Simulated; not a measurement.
SiC under load (space group F-43m), PBEsol with spin-orbit coupling, rigid bands. Condition of this run: hydrostatic pressure -2 GPa (the target of the relaxation). Band gap 1.25 eV, N_c = 1.43e19 cm⁻³ and N_v = 1.39e20 cm⁻³ at 300 K, conductivity masses of 0.297 mₑ (electrons) and 0.696 mₑ (holes). Take k_BT = 0.02585 eV.

**Question.** Find the intrinsic carrier density and the intrinsic Fermi level.

**Answer.** n_i = √(N_c N_v) exp(−E_g/2k_BT) = 4.46e19 × exp(−24.18) = 1.4e9 cm⁻³. The level lies (k_BT/2) ln(N_v/N_c) = 29 meV from mid-gap (positive towards the conduction band). Each 0.1 eV added to the gap lowers n_i by a factor of 6.9.

**Question.** What thermal injection velocity √(2k_BT/πm) limits a ballistic channel?

**Answer.** 9.87e6 cm/s for electrons and 6.45e6 cm/s for holes, a ratio of √(m_h/m_e) = 1.53, for dilute carriers.

**Question.** What built-in voltage has an abrupt junction with N_A = 1e16 and N_D = 1e18 cm⁻³, all dopants ionised?

**Answer.** V_bi = E_g/e − (k_BT/e) ln(N_c N_v/(N_A N_D)) = 1.25 − 0.02585 × 12.20 = 0.93 V, for the computed gap.

Rigid bands with the computed gap; masses take one relaxation time for all states.
